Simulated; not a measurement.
The starting structures come from a database of crystals and need not be the phases stable at ambient conditions.

**Evanescent states of SiRu (P2_13, 8 atoms a cell, 13.0 Å³ an atom) along the normal of (001)**

All values below come from r2SCAN (plane waves, PAW).

The gap is the functional's own, uncorrected, and κ follows it; spin-orbit coupling is left out. Mid-gap means the computed energy nearest the middle.

Energies count from the highest valence level on a 6×6×6 k-mesh; between its points the valence band reaches higher, and still conducts at 0.025 eV. κ is the least over a 6×6 mesh across the current.

```
E (eV)  κ (1/Å)  where
------  -------  -----
0.07      0.057      Γ
0.12      0.102      Γ
0.17      0.128      Γ
0.23      0.132  off Γ
0.28      0.106  off Γ
0.33      0.059  off Γ
```

### Question
How thick must the barrier be to attenuate the transmission by 10^4 when the electrodes' Fermi level lies at 0.17 eV, and what attenuation does that film give at 0.28 eV?

### Answer
d = 4 ln 10 / (2 × 0.128) = 36.0 Å. At 0.28 eV it gives 4 × 0.106/0.128 = 3.3 decades.
